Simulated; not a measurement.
Unnamed-code run on CaCl₂ (P1, 6 atoms in the cell): self-consistent single point.

Level of theory: LDA (PW92), default PAW files made with PBE (plane waves; the unnamed code).

The change in words: 1 x 1 x 1 supercell, one Cl atom moved by 0.02 angstrom along z; scf.occupations.method: fixed → fermi_dirac; scf.occupations.width: default → 0.0037 Ry. Reference geometry:
```
CaCl2
1.0
    6.33029     0.00000     0.00000
    0.00000     6.48507     0.00000
    0.00000     0.00000     4.19133
Ca Cl
2 4
Cartesian
  3.16515   3.24253   2.09566
  0.00000   0.00000   0.00000
  4.94959   1.13709   2.09566
  1.38070   5.34798   2.09566
  1.78445   2.10544   0.00000
  4.54585   4.37963   0.00000
```

Reference input (self-consistent single point, DFT, LDA (PW92), plane waves, default PAW files made with PBE): basis.ecutwfc = 30.9 Ry; kpoints.mp_grid.grid = 4 4 6; hamiltonian.xc = lda; hamiltonian.pseudopotentials = {kind: paw} (the program's default PAW files); scf.occupations.method = fixed. This run's input differs from it in these lines:

Unnamed-code input:
```diff
@@ -10,3 +10,3 @@
     - { symbol: Cl, position_ang: [1.380700, 5.347975, 2.095663] }
-    - { symbol: Cl, position_ang: [1.784447, 2.105442, 0.000000] }
+    - { symbol: Cl, position_ang: [1.784447, 2.105442, 0.020001] }
     - { symbol: Cl, position_ang: [4.545847, 4.379625, 0.000000] }
@@ -20,3 +20,3 @@
 scf:
-  occupations: { method: fixed }
+  occupations: { method: fermi_dirac, width: 0.0037 Ry }
 output:
```

Output (repeated stretches shortened):

```
SCF iter   1: F=—  HF=-7735.882267 eV  |F-HF|=—  |Δ(HF+E_count)|=         —  Δρ=6.04e-3  dr2=6.88e-2  ethr=1.77e-3  ⟨swp⟩=9.7  Hψ=8865  notcnv=0
all-band conjugate gradients solve this SCF's bands
preconditioner: auto → Resta (q_TF=auto, 2.205 Å⁻¹)
SCF iter   2: F=—  HF=-7735.863810 eV  |F-HF|=—  |Δ(HF+E_count)|=   1.85e-2  Δρ=3.08e-3  dr2=1.37e-2  ethr=1.43e-4  ⟨swp⟩=2.5  Hψ=2742  notcnv=0  defer=27
SCF iter   3: F=—  HF=-7735.860151 eV  |F-HF|=—  |Δ(HF+E_count)|=   3.66e-3  Δρ=5.31e-4  dr2=3.59e-4  ethr=2.85e-5  ⟨swp⟩=2.2  Hψ=2001  notcnv=0  defer=27
SCF iter   4: F=—  HF=-7735.860188 eV  |F-HF|=—  |Δ(HF+E_count)|=   3.70e-5  Δρ=7.80e-5  dr2=1.32e-5  ethr=7.48e-7  ⟨swp⟩=2.1  Hψ=2094  notcnv=0  defer=27
SCF iter   5: F=—  HF=-7735.860194 eV  |F-HF|=—  |Δ(HF+E_count)|=   6.20e-6  Δρ=2.28e-5  dr2=1.25e-6  ethr=2.75e-8  ⟨swp⟩=2.0  Hψ=2116  notcnv=0  defer=27
SCF iter   6: F=-7735.860194 eV  HF=-7735.860194 eV  |F-HF|=1.77e-8  |Δ(HF+E_count)|=   6.99e-8  Δρ=4.13e-6  dr2=5.21e-8  ethr=2.08e-10  ⟨swp⟩=8.3  Hψ=8118  notcnv=0
SCF 1 converged in 6 iterations: F = -7735.860194 eV  dr2 = 5.21e-8
Free energy (F): -7735.860194 eV
Internal energy: -7735.860194 eV  (E = F + TS)
E sigma→0 (E₀):  -7735.860194 eV
Fermi energy:    3.882969 eV
--- Forces (eV/Å), atoms counted from 1 ---
  atom   1  Ca     0.00121592     0.00102536     0.03257051
  atom   2  Ca     0.00000434     0.00000761     0.00227152
  atom   3  Cl     0.08100639    -0.02731699     0.00400285
  atom   4  Cl    -0.08101807     0.02729647     0.00445216
  atom   5  Cl     0.07971809     0.02621496    -0.04652087
  atom   6  Cl    -0.08093317    -0.02722908     0.00321208
--- Stress (GPa, compression-positive) ---
       -2.974025       0.001144       0.043843
        0.001144      -2.961213       0.031933
        0.043843       0.031933      -3.456310
  P = ⅓ Tr σ = -3.1305 GPa (-31.305 kbar)
  The stress holds the Pulay correction. Without it, at fixed plane waves, as pw.x and ABINIT print it: P = -3.1333 GPa
```

The run converged in 6 iterations. Against the reference run the free energy is nearly the same (within 1 meV/atom), the pressure stays at -3.13 GPa, the largest force goes from 0.085 to 0.096 eV/Å and the gap on the mesh stays at 5.106 eV.

The starting cell comes from a database of computed structures (which also holds hypothetical and non-ambient phases and stackings), without a prior relaxation at this level. Its lattice was rescaled by up to half a per cent. For this run, on top of that: 1 x 1 x 1 supercell, one Cl atom moved by 0.02 angstrom along z. With a pressure of about -3 GPa the cell is away from its equilibrium volume at this level. The unnamed code's pressure includes its estimate of the finite-basis (Pulay) stress.
